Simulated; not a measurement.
# H2O on the (0001) surface of 4H silicon carbide (H on every top atom; a constructed slab, bottom: 1 H on 1 bottom sites), one in a cell of 33 Å², started at the site 'hollow H-H-H over C at depth 7.2 Å'

Host crystal: 4H silicon carbide, with a band gap (PBE, scalar-relativistic without spin-orbit coupling).

Calculation: PBE with D3(BJ) dispersion (plane waves to 420 eV, PAW).

Set-up: 43 atoms, 10.8 Å thick at the start with caps and adatoms under the adsorbate (thin: gaps and levels are the slab's own); mesh 4x4x1; 0.01 eV smearing; dipole correction on; 20 atoms held, the rest relaxed; no symmetry held; no spin, no spin-orbit, no U. At the end no host atom lies within bonding distance. In D3-corrected PBE it is, or lies within 0.03 eV of, the lowest of the starts that converged.

| Quantity | Value |
|---|---|
| adsorption energy against H2O(g) | -0.14 eV |
| change of the step from the bottom to the top vacuum level, against the clean slab | 0.16 eV |
| energy released by relaxation | 0.23 eV |
| height of the binding atom over the mean of the host atoms within 0.3 Å of the top one | 2.257 Å |
| nearest host atoms of the binding atom | H at 2.81 Å, H at 2.91 Å, H at 2.94 Å |
| largest move of a host atom | 0.05 Å |
| cost | around 19 core-minutes (rough) |

A negative adsorption energy means that the adsorbate is more stable on the surface than in its reference.
